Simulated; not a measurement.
The reference is NbN in the rock salt structure (space group Fm-3m, No. 225; a = 4.4112 Å).

Computed with r2SCAN (PAW, spin-orbit coupling left out).

One change was made to it. Results:

| quantity | base | after |
|---|---|---|
| density | 8.27 g/cm³ | 6.25 g/cm³ |
| band gap | zero | zero |

### Question
Which of these changes matches the shifts?
A) Nb → V
B) Nb → Zr
C) N → C

### Answer
A, Nb → V. For comparison, the density in the other runs: Nb → Zr gives 7.25 g/cm³; N → C gives 7.74 g/cm³.

Other magnetic orders, which the real material may have, were not ruled out. Whether these cells are dynamically stable was not tested. Seeded moments were not kept for Nb → V. Spin-polarised in the final run: VN; the other runs are not. An odd electron count without spin: ZrN and NbC.
